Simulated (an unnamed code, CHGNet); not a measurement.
TaC (rock salt), {110} plane, cut in the gap of 1.58 Å between CTa and CTa layers, slip along 1/2<110>

One fault in a tilted periodic cell of 10 layers (15.825 Å high, held); atoms relax along the normal alone, which with the held height raises the peaks somewhat. Slip vector 3.165 Å long. Levels: PBE (unnamed code, plane waves, PAW) and the machine-learned potential CHGNet 0.3.0.

Spin-orbit coupling is left out.

| fraction of slip | CHGNet γ (mJ/m²) | PBE γ (mJ/m²) |
|---|---|---|
| 0.000 | 0 | 0 |
| 0.083 | 146 | ? |
| 0.167 | 526 | 1070 |
| 0.250 | 805 | 1530 |
| 0.333 | 978 | 1770 |
| 0.417 | 1100 | ? |
| 0.500 | 1150 | 1910 |
| 0.583 | 1100 | ? |
| 0.667 | 978 | 1770 |
| 0.750 | 805 | 1530 |
| 0.833 | 526 | 1070 |
| 0.917 | 146 | ? |

### Question
Some entries are withheld; supply them.

### Answer

- 0.083, PBE γ (mJ/m²): 404
- 0.417, PBE γ (mJ/m²): 1880
- 0.583, PBE γ (mJ/m²): 1880
- 0.917, PBE γ (mJ/m²): 400

At the PBE peak CHGNet gives 60 % of the PBE energy.
